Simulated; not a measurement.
Data:

Host crystal: rutile TiO2, with a band gap (PBE, scalar-relativistic without spin-orbit coupling).

End structure of CO on the 1x1 (110) surface of rutile TiO2 (cut with top plane O), one in a 2x1 cell, started at the site 'over Ti at depth 1.1 Å':

```yaml
crystal:
  lattice:
    - [5.92763, 0.00000, 0.00000]
    - [0.00000, 6.56689, 0.00000]
    - [0.00000, 0.00000, 31.50000]
  atoms:
    - { symbol: O, position: [0.00000, 0.00000, 0.29869] }
    - { symbol: O, position: [0.50000, 0.00000, 0.29869] }
    - { symbol: O, position: [0.25000, 0.68846, 0.33664] }
    - { symbol: O, position: [0.75000, 0.68846, 0.33664] }
    - { symbol: O, position: [0.25000, 0.31154, 0.33664] }
    - { symbol: O, position: [0.75000, 0.31154, 0.33664] }
    - { symbol: Ti, position: [0.00000, 0.50000, 0.34831] }
    - { symbol: Ti, position: [0.50000, 0.50000, 0.34831] }
    - { symbol: Ti, position: [0.25000, 0.00000, 0.33246] }
    - { symbol: Ti, position: [0.75000, 0.00000, 0.33246] }
    - { symbol: O, position: [0.00000, 0.00000, 0.38055] }
    - { symbol: O, position: [0.50000, 0.00000, 0.38055] }
    - { symbol: O, position: [0.00000, 0.50000, 0.40535] }
    - { symbol: O, position: [0.50000, 0.50000, 0.40535] }
    - { symbol: O, position: [0.25000, 0.19592, 0.44574] }
    - { symbol: O, position: [0.75000, 0.19592, 0.44574] }
    - { symbol: O, position: [0.25000, 0.80408, 0.44574] }
    - { symbol: O, position: [0.75000, 0.80408, 0.44574] }
    - { symbol: Ti, position: [0.00000, 0.00000, 0.43812] }
    - { symbol: Ti, position: [0.50000, 0.00000, 0.43812] }
    - { symbol: Ti, position: [0.25000, 0.50000, 0.45163] }
    - { symbol: Ti, position: [0.75000, 0.50000, 0.45163] }
    - { symbol: O, position: [0.00000, 0.50000, 0.48751] }
    - { symbol: O, position: [0.50000, 0.50000, 0.48751] }
    - { symbol: O, position: [0.99998, 0.00000, 0.51247] }
    - { symbol: O, position: [0.50001, 0.00000, 0.51247] }
    - { symbol: O, position: [0.25000, 0.69592, 0.55427] }
    - { symbol: O, position: [0.75000, 0.69592, 0.55428] }
    - { symbol: O, position: [0.25000, 0.30408, 0.55427] }
    - { symbol: O, position: [0.75000, 0.30408, 0.55428] }
    - { symbol: Ti, position: [0.00001, 0.50000, 0.56190] }
    - { symbol: Ti, position: [0.49999, 0.50000, 0.56190] }
    - { symbol: Ti, position: [0.25000, 0.00000, 0.54835] }
    - { symbol: Ti, position: [0.75000, 0.00000, 0.54835] }
    - { symbol: O, position: [0.00003, 0.00000, 0.59464] }
    - { symbol: O, position: [0.49997, 0.00000, 0.59464] }
    - { symbol: O, position: [0.00012, 0.50000, 0.61946] }
    - { symbol: O, position: [0.49988, 0.50000, 0.61946] }
    - { symbol: O, position: [0.25000, 0.18846, 0.66337] }
    - { symbol: O, position: [0.75000, 0.18843, 0.66335] }
    - { symbol: O, position: [0.25000, 0.81154, 0.66337] }
    - { symbol: O, position: [0.75000, 0.81157, 0.66335] }
    - { symbol: Ti, position: [0.00002, 0.00000, 0.65167] }
    - { symbol: Ti, position: [0.49998, 0.00000, 0.65167] }
    - { symbol: Ti, position: [0.25000, 0.50000, 0.66761] }
    - { symbol: Ti, position: [0.75000, 0.50000, 0.66753] }
    - { symbol: O, position: [0.99984, 0.50000, 0.70132] }
    - { symbol: O, position: [0.50016, 0.50000, 0.70132] }
    - { symbol: C, position: [0.25000, 0.50000, 0.82560] }
    - { symbol: O, position: [0.25000, 0.50000, 0.86165] }
```

Slab: 50 atoms, 12.7 Å thick at the start under the adsorbate; k 4x3x1, smearing 0.01 eV, dipole-corrected; 24 atoms held, the rest relaxed; held to the start's symmetry, so lower structures may exist; no spin, no spin-orbit, no U, no dispersion correction. The start is over the sixfold Ti between bridging O atoms, not over the fivefold Ti where CO is known to bind. CO moved away from the surface, and at the end no host atom lies within bonding distance. In PBE this state lies 0.05 eV over the lowest of the starts that converged ('over O at depth 1.2 Å').

A negative adsorption energy means that the adsorbate is more stable on the surface than in its reference.

Task: Give the change of the step from the bottom to the top vacuum level, against the clean slab at the level the program with PBE.

Result: -0.17 eV

Task: Give the adsorption energy against CO(g) at the level PBE.

Result: 0.2 kJ/mol, which is zero within the accuracy of the run: CO is not bound in this state
